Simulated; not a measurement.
Base system: TaS2 in the CdI2 type structure (space group P-3m1, No. 164; layered, stacked along the Cartesian z axis).

```
TaS2
1.0
    3.27467     0.00000     0.00000
   -1.63734     2.83595     0.00000
    0.00000     0.00000     5.58770
Ta S
1 2
Direct
  0.00000   0.00000   0.00000
  0.33333   0.66667   0.27745
  0.66667   0.33333   0.72255
```

Level of theory: plane-wave PAW DFT at the PBEsol-D3(BJ) level (unnamed code 420 eV), scalar-relativistic without spin-orbit coupling.

For the base:

| Property | Result |
|---|---|
| Volume per atom | 17.30 Å³ |

Now apply this change: P takes the place of S on all its sites, then cell and atoms are relaxed.

Tabulated Pauling electronegativity and covalent radius: S 2.58, 1.05 Å; P 2.19, 1.07 Å.

**Question.** Predict the new volume per atom.

**Answer.** The volume per atom decreases by 2.91 Å³ (17.30 Å³ → 14.39 Å³). The gap between the layers closes: each P ends with three P neighbours at 2.48 Å in the next layer, so the relaxed TaP2 is no longer a layered crystal, though it keeps the space group P-3m1.

No phonon test of stability was made. As relaxed here, TaP2 is a hypothetical phase, not in the database extracts checked. All final runs are without spin polarisation. An odd electron count without spin: TaP2 and TaS2.
